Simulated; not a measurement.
A bare Li wire along [111], 7 atoms a period, stretched and compressed along its axis from its relaxed period of 3.014 Å, atoms relaxed at each length.

Method: PBE (plane waves to 420 eV, PAW). Mesh 1×1×22. No spin polarisation. One-dimensional cell, images about 11 Å apart. An idealised model, cut from the bulk lattice. It keeps the symmetry and period of its start, so it need not be a minimum against all distortions. Buckling under compression is shut out by symmetry and the short period. Energies are free energies at a Fermi–Dirac width of 0.05 eV, from the unstrained cell.

```
strain (%)  energy (meV a period)  axial force (nN)
----------  ---------------------  ----------------
-3.0                          +17             -0.61
-1.5                           +4             -0.29
0.0                             0              0.00
+1.5                           +3             +0.24
+3.0                          +13             +0.44
+6.0                          +44             +0.72
```

The slope of the force at zero strain is 17 nN.
